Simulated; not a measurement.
A user runs the program on the (001) slab of Ru (cut from a parent of space group no. 194; 4 atoms in the cell) and asks whether the run is sound. The aim is a self-consistent single point with DFT, PBE, plane waves, default PAW files.

Cell that was meant: a = 2.6442 Å, b = 2.6442 Å, c = 22.4022 Å, α = 90.00°, β = 90.00°, γ = 120.00°.

Part of the input:

Input:
```yaml
  lattice:
    - [2.64419600, 0.00000000, 0.00000000]
    - [-1.32209800, 2.28994100, 0.00000000]
    - [0.00000000, 0.00000000, 8.90219000]
  atoms:
    - { symbol: Ru, position: [0.33333300, 0.66666700, 0.38014200] }
    - { symbol: Ru, position: [0.66666700, 0.33333300, 0.14041500] }
    - { symbol: Ru, position: [0.33333300, 0.66666700, 0.85958500] }
    - { symbol: Ru, position: [0.66666700, 0.33333300, 0.61985800] }
kpoints:
  mp_grid: { grid: [11, 11, 1] }
hamiltonian:
```

Output, abridged:

```
   [... lines left out ...]
Bands: 39, of which v1, the nominal top of the filled ones, is band 32 counted from 1 (31 counted from 0)
Symmetry: 6 space group operations
k-points: 16 of 121 (time reversal used)
Initial density: superposition of atomic densities (neutral atoms: chi_scale 0, normalization atom), corrected by the library's trained network
Initial wavefunctions: pseudopotential atomic-orbital guess
Eigensolver: davidson
Functional: x = pbe(κ = 0.804, μ = 0.2195149727645171), c = pbe(β = 0.06672455060314922)
SCF iter   1: F=—  HF=-23514.806438 eV  |F-HF|=—  |Δ(HF+E_count)|=         —  Δρ=1.79e-2  dr2=7.93e-1  ethr=1.77e-3  p=0.000 e·Å  D=5.77e-14 V/Å  ΔV_dip=-0.00 eV  dr2_dipole=1.26e-7  V_vac-E_F(+/−)=-23.23/-23.23 eV  ⟨swp⟩=5.5  Hψ=2189  notcnv=0
all-band conjugate gradients solve this SCF's bands
efield: sawtooth ramp at fractional position 0.9500 (placed from the atoms, in the widest stretch of the axis that holds none …
   [... lines left out ...]
the last iteration of the SCF fills more bands at one k-point than at another …
SCF 1 converged in 14 iterations: F = -23514.781633 eV  dr2 = 1.44e-8
Stability not checked (fill_not_monotonic)
Free energy (F): -23514.781633 eV
Internal energy: -23514.784943 eV  (E = F + TS)
E sigma→0 (E₀):  -23514.782461 eV
Entropy (-TS):   0.003310 eV (0.828 meV/atom)
Fermi energy:    23.900303 eV
Dipole field:    D = 0.000351 V/Å  (p = 0.000104 e·Å, saw-weighted, corrected)
Work function:   Φ+ = withheld (plateau slope 4.3e1 eV/Å)   Φ− = withheld (plateau slope 4.3e1 eV/Å)
   [... lines left out ...]
Levels:          The Fermi level and band energies are counted from a zero that moves with the ramp; work functions are not
   [... lines left out ...]
--- Forces (eV/Å), atoms counted from 1 ---
  atom   1  Ru     0.00000000     0.00000000    -0.20298815
  atom   2  Ru     0.00000000    -0.00000000    -1.81761230
  atom   3  Ru     0.00000000     0.00000000     1.81252496
  atom   4  Ru     0.00000000    -0.00000000     0.20294575
```

Question: Is this run sound? If not, what is wrong?

Answer: The run is not sound. The fault is too little vacuum between periodic images. Layers that are a few Å apart interact, so the cell no longer models an isolated surface or sheet. To fix it, widen the vacuum. The run converged in 14 iterations without an error; against the sound input the free energy drops by 545 meV/atom and the largest force goes from 0.568 to 1.818 eV/Å.

An input that runs soundly differs in these lines (not the only fix; some lines may just follow from the change or write a value another way):
```diff
-    - [0.00000000, 0.00000000, 8.90219000]
+    - [0.00000000, 0.00000000, 22.40220000]
-    - { symbol: Ru, position: [0.33333300, 0.66666700, 0.38014200] }
-    - { symbol: Ru, position: [0.66666700, 0.33333300, 0.14041500] }
-    - { symbol: Ru, position: [0.33333300, 0.66666700, 0.85958500] }
-    - { symbol: Ru, position: [0.66666700, 0.33333300, 0.61985800] }
+    - { symbol: Ru, position: [0.33333300, 0.66666700, 0.45237100] }
+    - { symbol: Ru, position: [0.66666700, 0.33333300, 0.35710800] }
+    - { symbol: Ru, position: [0.33333300, 0.66666700, 0.64289200] }
+    - { symbol: Ru, position: [0.66666700, 0.33333300, 0.54762900] }
```

With that input, the run converged in 8 iterations: free energy E − TS (on the zero of these files) -23512.6015 eV; Fermi level (on the code's own zero) 6.44 eV; largest force (vector length) 0.568 eV/Å (DFT, PBE, plane waves, default PAW files).

On the sound input: the starting cell comes from a database of computed structures (which also holds hypothetical and non-ambient phases and stackings), without a prior relaxation at this level. The slab is cut from that crystal, and its faces are unrelaxed. Its lattice was rescaled in the plane by a random factor within 2.5 % of one. Spin polarisation is off.
